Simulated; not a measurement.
Three (110) junctions of the zinc blende or diamond type, all on the lattice of Ge.

Plane-wave PAW runs of the program at 420 eV without spin–orbit coupling: superlattices relaxed at PBE give the line-up of the potential, and HSE06 the edges of the strained bulks, on coarser meshes and at the points of PBE's edges. Conduction edges are the lowest valleys, and lattices are PBE's, which mostly lie over measured ones. Materials are held in the type named, stable or not, and perovskites are cubic and untilted by symmetry.

```json
[
 {"junction": "MgSe less AlAs", "valence offset (eV)": "-1.38", "conduction offset (eV)": "-0.08"},
 {"junction": "ZnSe less MgSe", "valence offset (eV)": "+0.56", "conduction offset (eV)": "-0.64"}
]
```

**Question.** What does the direct junction give for ZnSe less AlAs, and how well does transitivity hold?

**Answer.** Valence -0.64 eV and conduction -0.55 eV. The two steps sum to -0.82 eV for the valence edge, so the direct junction departs by +0.18 eV. The bulk edges cancel in the sum, so the departure lies in the three line-ups (interface dipoles, layer thickness, mesh).
